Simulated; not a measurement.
The parent structure is GaN in the zinc blende structure (space group F-43m, No. 216; a = 4.549 Å). Axes: x, y, z lie along the cube axes.

Level of theory: PBE (PAW, no spin-orbit coupling).

Strains are applied to the cell and any free atomic positions relax; under biaxial strain the out-of-plane vector relaxes too.

One change was made to it. Results:

The volume per atom grows by 0.164 Å³ to 11.93 Å³; the band gap decreases by 0.18 eV (1.54 eV → 1.36 eV); the energy goes up by 4.0 meV/atom.

Name the change that was made.
A) biaxial strain +2.00 %, plane normal [001], relaxed out of plane
B) biaxial strain +1.50 %, plane normal [001], relaxed out of plane
C) biaxial strain +0.50 %, plane normal [001], relaxed out of plane

B, biaxial strain +1.50 %, plane normal [001], relaxed out of plane. For comparison, the band gap in the other runs: biaxial strain +0.50 %, plane normal [001], relaxed out of plane gives 1.48 eV; biaxial strain +2.00 %, plane normal [001], relaxed out of plane gives 1.30 eV.

Stability against distortions was not tested. This is not the structure that GaN has at room temperature and ambient pressure.
